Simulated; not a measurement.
```
CELL_PARAMETERS angstrom
      4.35602     0.00000     0.00000
     -2.17801     3.77243     0.00000
      0.00000     0.00000    35.90000
ATOMIC_POSITIONS crystal
  Te 0.33333 0.66667 0.23918
  Bi 0.66667 0.33333 0.28757
  Te 0.00000 0.00000 0.34453
  Bi 0.33333 0.66667 0.40134
  Te 0.66667 0.33333 0.44992
  Te 0.66667 0.33333 0.55519
  Sb 0.33333 0.66667 0.60189
  Te 0.00000 0.00000 0.65548
  Sb 0.66667 0.33333 0.70924
  Te 0.33333 0.66667 0.75564
```

Values marked by level come from PBE+D3(BJ) (plane waves to 420 eV, PAW); HSE06 (plane waves to 420 eV, PAW). Geometries and values that name no level are of the first. Spin–orbit coupling is left out; with elements this heavy it can move edges by tenths of an eV. Its k-point mesh 9×9×1, Fermi–Dirac width 0.01 eV. HSE06 ran on meshes of its own (6×6×1); its edges and gaps are taken over the mesh and over extra points off it, mostly where PBE has its edges. A dipole correction is on.

Task: Name the layers and their stacking, and give its binding, gap and band alignment.

Result: Sb2Te3 (1×1) on Bi2Te3 (1×1), started at antiparallel, no shift (facing Te atop Te, which symmetry holds and which is mostly a maximum against sliding; layers strained to one cell).
| Quantity | Result |
|---|---|
| step of the vacuum level across the stack (top less bottom) | 0.00 eV |
| interaction energy of the frozen layers | -14.1 meV/Å² |
| interaction energy without the D3 term at this geometry | +1.0 meV/Å² |
| PBE gap over the mesh and listed points off it | 0.46 eV, indirect (lowest direct gap 0.67 eV) |
| valence and conduction edges under the vacuum level of the lower face | 5.01 and 4.55 eV |
| HSE06 gap at the same geometry | 0.81 eV |
| valence and conduction offsets, upper less lower, from the shift of the potential inside the sheets | +0.30 and -0.24 eV |
| pair of offsets from the separate layers' vacuum levels | +0.30 and -0.25 eV |
| alignment | type I (straddling) |
